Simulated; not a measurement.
Start of a relaxation of zinc blende HgSe, (001) cell, strained to MgSe (held in plane at the lattice of MgSe):

```
CELL_PARAMETERS angstrom
      4.23929     0.00000     0.00000
      0.00000     4.23929     0.00000
      0.00000     0.00000     6.47049
ATOMIC_POSITIONS crystal
  Hg 0.00000 0.00000 0.00000
  Se 0.50000 0.00000 0.25000
  Hg 0.50000 0.50000 0.50000
  Se 0.00000 0.50000 0.75000
```

These are PBE (plane waves to 420 eV, PAW) values and carry that method's errors. Scalar-relativistic, without spin–orbit coupling. Its k-point mesh 7×7×5, Fermi–Dirac width 0.01 eV.

Held fixed: cell quantities a, b, angles; free forces relaxed under 0.01 eV/Å.

What does it relax into, and how much energy is released?

The energy falls by 0.015 eV, and the end has space group I-4m2, which the start had and the run cannot lower.

```
CELL_PARAMETERS angstrom
      4.23929     0.00000     0.00000
      0.00000     4.23929     0.00000
      0.00000     0.00000     6.63091
ATOMIC_POSITIONS crystal
  Hg 0.00000 0.00000 0.00000
  Se 0.50000 0.00000 0.25000
  Hg 0.50000 0.50000 0.50000
  Se 0.00000 0.50000 0.75000
```
